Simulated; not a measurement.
The starting structures come from a database of crystals and need not be the phases stable at ambient conditions.

By PBEsol, the system below comes out a metal.

A figure of merit of an interconnect metal is its ballistic conductance per area.

Consider the following.

```
CELL_PARAMETERS angstrom
      4.23092     0.00000     0.00000
      0.00000     4.87666     0.00000
      0.00000     2.43833     1.40777
ATOMIC_POSITIONS crystal
  Cr 0.75329 0.33333 0.00000
  Cr 0.24671 0.66667 0.00000
  C  0.50000 0.00000 0.00000
```

Space group of this cell: P-3m1. The cell is taken as given; by PBEsol its mean pressure is -5.2 GPa.

The current flows along the normal of the first two printed cell vectors, the (110) plane of the conventional cell. The run is non-magnetic (no spin polarisation; magnetic order was not tried) and without spin-orbit coupling; the value is a mean over 0.1 eV about the Fermi level.

Task: Compute, with PBEsol run with an electronic-structure code, the ballistic conductance per area.

Result: 1.0 × 10¹⁵ S/m² for both spins.
